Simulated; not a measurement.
A computed series for hypothetical Fmmm Ga: response to strain

Base system: Ga (space group Fmmm, No. 69; a hypothetical phase, not in the database extracts checked; relaxed with 0.1 eV smearing).

```yaml
crystal:
  lattice:
    - [0.00000, 2.49644, 5.16053]
    - [1.41253, 0.00000, 5.16053]
    - [1.41253, 2.49644, 0.00000]
  atoms:
    - { symbol: Ga, position: [0.87062, 0.87062, 0.12938] }
    - { symbol: Ga, position: [0.12938, 0.12938, 0.87062] }
```

Cartesian axes are those of the cell as printed.

Strains are applied to the cell and any free atomic positions relax; under biaxial strain the out-of-plane vector relaxes too.

Levels (PAW): PBE-D3(BJ) (420 eV, no spin-orbit coupling); r2SCAN+rVV10 (500 eV, no spin-orbit coupling).

The base cell above is that of PBE-D3(BJ); each level relaxes its own structures.

Notes on the quantities. energy relative to the base: free energy F.

```tsv
case	energy relative to the base, PBE-D3(BJ)	energy relative to the base, r2SCAN+rVV10
biaxial strain +2.91 %, plane normal [001], relaxed out of plane	+9.0 meV/atom	+10 meV/atom
isotropic strain −3.83 %	+48 meV/atom	+54 meV/atom
uniaxial strain ε_xx = −2.79 %	+3.4 meV/atom	+4.7 meV/atom
strain tensor (xx, yy, zz, yz, xz, xy) = (−1.03, +0.00, −0.18, +1.23, −0.01, +1.16) %	0.0 meV/atom	+0.6 meV/atom
tensor shear ε_xz = +0.95 %	+0.2 meV/atom	+0.1 meV/atom
```

The two levels differ by at most about 5.4 meV/atom. Near ties aside, they put the cases in the same order.

The small energies of the last two rows depend on how the atoms moved inside the cell. Under the general strain tensor they shifted far along y at PBE-D3(BJ) but only slightly at r2SCAN+rVV10, so the 0.0 meV/atom is not the cost of a small elastic distortion alone. Under the shear ε_xz they kept the base's fractional positions at PBE-D3(BJ) but shifted along x at r2SCAN+rVV10. These two rows therefore don't compare the levels' stiffness like for like.

Whether these cells are dynamically stable was not tested. The base started in Cmce and relaxed to Fmmm at this level.
